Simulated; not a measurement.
Surface energy of the (21-31) surface of WC-type MoN in its 1x1 cell (the two faces differ: N lies outermost on top, Mo at the bottom), outermost plane spacing 0.15 Å in the ideal cut, worked from total energies, which count from the potentials' own zero.

Calculation: PBE (plane waves to 420 eV, PAW).

Slab: 24 atoms, Mo12N12, 10.0 Å thick at the start (thin: gaps and levels are the slab's own); k 10x7x1, smearing 0.1 eV, dipole-corrected; all atoms relaxed; no symmetry held; no spin, no spin-orbit, no U.

```csv
quantity,value
"slab, Mo12N12",-64082.4202 eV
"bulk cell, MoN, on the slab's in-plane mesh",-5340.6353 eV
area of one face,22.804 Å²
```

Question: What surface energy follows, as the mean over the slab's two faces?

Answer: the slab holds N = 12 bulk cells, so E(slab) − N·E(bulk) = 5.203 eV. Divided by 2A = 45.61 Å² this is 114.1 meV/Å², and with 1 eV/Å² = 16.02 J/m², γ = 1.83 J/m².
